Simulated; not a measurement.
Base system: PtSe$_{2}$ in the CdI2 type structure (space group P-3m1, No. 164; a = 3.7307 Å, c = 5.2561 Å; layered, stacked along the Cartesian z axis).

Level of theory: r2SCAN+rVV10/PAW, no SOC.

Before the change:

| Quantity | Value |
|---|---|
| Band gap | zero |
| In-plane lattice parameter a | 3.731 Å |

Modification: a free-standing slab of 2 layers (6 atoms, 3 a layer) is cut normal to the stacking axis, with 15 Å of vacuum and the in-plane cell relaxed.

### Question
How does this affect the excess energy per area of both faces, band gap, gap character and in-plane lattice parameter a?

### Answer
The excess energy per area of both faces (slab less bulk energy over the cell's area: twice a surface energy) amounts to 0.4 J/m² (uncertain by up to 0.08 J/m²); the band gap changes from zero to 0.66 eV; the gap character amounts to indirect, k = (0.071, 0.143, 0) in the run's primitive reciprocal basis → Γ–M (50 % along); the in-plane lattice parameter a drops by 0.029 Å, from 3.731 Å to 3.702 Å.

The excess energy carries the mismatch between the slab's and the bulk's meshes. With Pt present, leaving out spin-orbit coupling can change the band edges. Stability against distortions was not tested. The final runs are not spin-polarised. Bulk PtSe2 is a semimetal in experiment too; the size of the two-layer slab's gap depends on the functional.
